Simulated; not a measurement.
Abridged output:

```
Relaxation: its limit of steps is 50 (relax.max_steps)
Pseudopotential: Mg, paw, valence charge 10
Pseudopotential: Sn, paw, valence charge 14
Crystal: 3 atoms, lattice volume = 74.393 Å³
Basis set: ecut = 420 eV, 1447 PW (Γ), exchange–correlation on 64×64×64 points (8 copies of the dense FFT grid, shifted against one another)
Bands: 21, of which v1, the nominal top of the filled ones, is band 17 counted from 1 (16 counted from 0)
Symmetry: 12 space group operations
k-points: 344 of 3375
Functional: x = pbesol(κ = 0.804, μ = 0.12345679012345678), c = pbesol(β = 0.046)
SCF iter   1: F=—  HF=-9774.492835 eV  |F-HF|=—  |Δ(HF+E_count)|=         —  Δρ=4.71e-3  dr2=2.67e-2  ethr=1.77e-3  ⟨swp⟩=6.0  Hψ=35263  notcnv=0
SCF iter   2: F=—  HF=-9774.488382 eV  |F-HF|=—  |Δ(HF+E_count)|=   4.45e-3  Δρ=3.03e-3  dr2=1.39e-2  ethr=7.86e-5  ⟨swp⟩=1.0  Hψ=9978  notcnv=0
SCF 1 converged in 7 iterations: F = -9774.485505 eV  dr2 = 6.03e-8
relax step   1: F+E_penalty+E_count = -9774.48550472 eV  Δ(F+E_penalty+E_count) = +0.000e0 eV  max|allowed force component| = 9.546e-2 eV/Å  Δτ_max = 0.0000 Å  P = +1.529 GPa  Ω = 74.393 Å³  fix = [a, b, gamma]  reactions: a +2.360, b +2.360 GPa  (7 SCF iters, dr2 threshold 1.00e-7 eV, accepted)
[... steps on the carried basis left out ...]
relax step   3: F+E_penalty+E_count = -9774.48763987 eV  Δ(F+E_penalty+E_count) = -8.483e-5 eV  max|allowed force component| = 1.076e-4 eV/Å  Δτ_max = 0.0045 Å  P = +1.442 GPa  Ω = 74.469 Å³  energy of the carried Pulay correction = -4.607e-6 eV  fix = [a, b, gamma]  reactions: a +2.163, b +2.163 GPa  (4 SCF iters, dr2 threshold 2.04e-8 eV, accepted)
Crystal: 3 atoms, lattice volume = 74.469 Å³
SCF iter   1: F=—  HF=-9774.487640 eV  |F-HF|=—  |Δ(HF+E_count)|=         —  Δρ=2.80e-6  dr2=3.67e-9  ethr=9.53e-8  ⟨swp⟩=3.2  Hψ=54298  notcnv=0
SCF iter   2: F=—  HF=-9774.487644 eV  |F-HF|=—  |Δ(HF+E_count)|=   4.44e-6  Δρ=1.64e-6  dr2=1.64e-9  ethr=1.08e-11  ⟨swp⟩=3.1  Hψ=16312  notcnv=0
SCF 4 converged in 7 iterations: F = -9774.487644 eV  dr2 = 2.21e-13
SCF converged after 7 iterations
Free energy (F): -9774.487644 eV
Internal energy: -9774.476896 eV  (E = F + TS)
E sigma→0 (E₀):  -9774.482270 eV
Entropy (-TS):   -0.010748 eV (-3.583 meV/atom)
Fermi energy:    7.271602 eV
--- Forces (eV/Å), atoms counted from 1 ---
  atom   1  Mg     0.00000000    -0.00000000    -0.00011240
  atom   2  Mg    -0.00000000     0.00000000     0.00011240
  atom   3  Sn    -0.00000000    -0.00000000     0.00000000
--- Stress (GPa, compression-positive) ---
        2.163496      -0.000000      -0.000000
       -0.000000       2.163496      -0.000000
        0.000000      -0.000000      -0.001766
  P = ⅓ Tr σ = 1.4417 GPa (14.417 kbar)
--- Relaxed structure (3 steps of the walk, 3 accepted, 1 SCFs on fresh bases) ---
  cell:  # Å, volume = 74.4691 Å³
    - [4.671703520390998, 7.4811376668837035e-31, 1.7667317709720694e-19]
    - [2.335851760195499, 4.045813927607797, -1.7131797445466325e-11]
    - [2.335851760195499, -1.3486046425192486, 3.9399903078810357]
  atoms:
    - { symbol: Mg, position: [0.5038342810695934, 0.24808285946520328, 0.7442485783956099] }
    - { symbol: Mg, position: [0.4961657189304064, 0.7519171405347969, 0.25575142160439024] }
    - { symbol: Sn, position: [3.9176547169254773e-19, -1.9588273584328836e-19, -5.87648207541807e-19] }
```

**Question.** What was computed, and what are the main results?

**Answer.** Mg2Sn, 3 atoms in the cell, with DFT with PBEsol, PAW potentials and a 420 eV plane-wave cutoff, scalar-relativistic without spin-orbit coupling. The last SCF converged to F = -9774.487644 eV, or -3258.1625 eV per atom, at a pressure of 1.44 GPa. The total energy compares only with runs of the same code, potentials and settings.

The cells carry an imposed strain or load. Whether these cells are dynamically stable was not tested. The cell was made from Mg$_{2}$Sn (space group Fm-3m, No. 225) by this change: biaxial strain −2.08 %, plane normal [111], relaxed out of plane.

Keys are those of the program.
